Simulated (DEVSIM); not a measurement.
System: abrupt InP n-p junction, at 300 K.

Layer 1 from the left is InP, thickness (μm) 2.40, Nd (cm⁻³) 5e16, τn (s) 2.4e-9, τp (s) 2.4e-9. Layer 2 from the left is InP, thickness (μm) 3.90, Na (cm⁻³) 3e14, τn (s) 2.4e-9, τp (s) 2.4e-9.

Left contact: ohmic. Right contact: ohmic. Voltage is applied to the left contact. Recombination: SRH at mid-gap, Auger. Mobility is constant in doping.

This is a model device: material constants are rounded textbook-type values typed into the input, and sizes, dopings and lifetimes were drawn at random. Values at 300 K.

InP: gap (eV) 1.344, affinity (eV) 4.38, permittivity 12.5, Nc (cm⁻³) 5.7e17, Nv (cm⁻³) 1.1e19, μn (cm²/Vs) 5200, μp (cm²/Vs) 170, Cn (cm⁶/s) 9e-31, Cp (cm⁶/s) 9e-31.

DEVSIM, 1D drift-diffusion, Boltzmann statistics, complete ionisation; no tunnelling, impact ionisation, image-force lowering or self-heating.

Problem. What does the simulation give for the potential step across the device at zero bias, the largest field in the device at zero bias?

Solution. potential step across the device at zero bias 1.009 V; largest field in the device at zero bias 14000 V/cm.
